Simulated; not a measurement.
Zincblende ZnO (not the stable wurtzite phase) under load (space group I-4m2), r2SCAN with spin-orbit coupling, rigid bands. Condition of this run: uniaxial stress zz = 2 GPa (compression positive) (the target of the relaxation). Band gap 1.04 eV, N_c = 2.07e18 cm⁻³ and N_v = 3.26e19 cm⁻³ at 300 K, conductivity masses along z (a = (0.00, 2.32, 2.18) Å; b = (2.32, 0.00, 2.18) Å; c = (2.32, 2.32, 0.00) Å) of 0.185 mₑ (electrons) and 0.752 mₑ (holes). Take k_BT = 0.02585 eV.

Task: A film of it is 3 nm thick, with its normal along the direction named. Estimate the confinement energies in an infinite well.

Result: ħ²π²/(2m t²) = 0.376 eV·nm²/(m/mₑ × t²) gives 226 meV for electrons and 55.6 meV for holes, so the gap would widen to about 1.32 eV. Finite barriers and nonparabolic bands lower this, and with several valleys or bands the heaviest mass along the normal sets the lowest level, not this average.

Task: Find the intrinsic carrier density and the intrinsic Fermi level.

Result: n_i = √(N_c N_v) exp(−E_g/2k_BT) = 8.21e18 × exp(−20.11) = 1.5e10 cm⁻³. The level lies (k_BT/2) ln(N_v/N_c) = 36 meV from mid-gap (positive towards the conduction band). Each 0.1 eV added to the gap lowers n_i by a factor of 6.9.

Task: What thermal injection velocity √(2k_BT/πm) limits a ballistic channel along the direction named?

Result: 1.25e7 cm/s for electrons and 6.20e6 cm/s for holes, a ratio of √(m_h/m_e) = 2.02, for dilute carriers.

Rigid bands with the computed gap, which r2SCAN puts far too low for ZnO, so the real intrinsic density is lower by many orders of magnitude; masses take one relaxation time for all states.
